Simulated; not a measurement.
# Response to strain in C

Take C (space group Fmmm, No. 69; a = 2.456 Å, b = 4.251 Å, c = 6.753 Å; layered, stacked along the Cartesian z axis) as the base. Axes: x, y, z lie along a, b, c of the conventional cell.

Strains are applied to the cell and any free atomic positions relax; under stress the whole cell relaxes.

Computed with r2SCAN+rVV10 (plane waves to 500 eV, PAW, without spin-orbit coupling).

Notes on the quantities. pressure: mean of the normal stresses, compression positive; energy relative to the base: free energy F.

```tsv
variant	pressure	volume per atom	energy relative to the base	space group
base	0.0 GPa	8.81 Å³	0 meV/atom	Fmmm (No. 69)
isotropic strain +0.46 %	-3.9 GPa	8.94 Å³	[?]	Fmmm (No. 69)
isotropic strain +1.33 %	-10.6 GPa	9.17 Å³	+12 meV/atom	Fmmm (No. 69)
uniaxial strain ε_zz = −5.20 %	0.8 GPa	8.36 Å³	[?]	Fmmm (No. 69)
tensor shear ε_yz = −3.95 %	-0.3 GPa	8.80 Å³	-0.4 meV/atom	C2/m (No. 12)
uniaxial stress, 0.5 GPa tension along x	–	8.82 Å³	0.0 meV/atom	Fmmm (No. 69)
```

Complete the table.


- isotropic strain +0.46 %, energy relative to the base: +1.5 meV/atom
- uniaxial strain ε_zz = −5.20 %, energy relative to the base: +3.7 meV/atom

A case with no gap was solved on a k-mesh chosen for an insulator, which is coarse for it. Stability under load was not tested beyond the relaxation. The base started in Cmme and relaxed to Fmmm at this level. The base is a stack of graphene sheets whose sideways offset is held by symmetry, not a minimum: the yz shear slides the sheets over each other and lowers the energy. This is not the structure that C has at room temperature and ambient pressure.

The program is an electronic-structure code.
